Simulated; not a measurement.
# LaB6, point defects

Take a 14-atom supercell of LaB6 (space group Pm-3m, No. 221; a = 4.155 Å) at its relaxed geometry as the base.

One neutral defect a cell, atoms relaxed at fixed cell.

All numbers come from plane-wave PAW DFT at the PBE level (unnamed code 420 eV), spin-orbit coupling left out.

| change | pressure | largest displacement of a host atom from its site in the perfect cell |
|---|---|---|
| perfect supercell | 0.0 GPa | – |
| La interstitial (started 2.08 Å from the nearest host atom), symmetric start | 46.4 GPa | 0.56 Å |
| B on a La site (antisite) | [?] | [?] |
| Li interstitial (started 1.80 Å from the nearest host atom), symmetric start | 8.3 GPa | 0.36 Å |
| Ba on a La site | 6.3 GPa | 0.01 Å |
| Al on a B site, symmetric start | 18.7 GPa | 0.23 Å |

Problem. What belongs in the blanks?

Solution. 
- B on a La site (antisite), pressure: 3.1 GPa
- B on a La site (antisite), largest displacement of a host atom from its site in the perfect cell: 0.40 Å

The cell is small, so the values are those of an ordered compound at a high defect concentration; dilute-limit values will differ. Defects with a symmetric start kept the site's symmetry and may sit on a saddle; the others started slightly shaken. The antisite B didn't stay on the La site: it relaxed far off it, towards the boron framework. The final runs are not spin-polarised. An odd electron count without spin: the cells with the La interstitial, the Li interstitial and Ba on a La site.
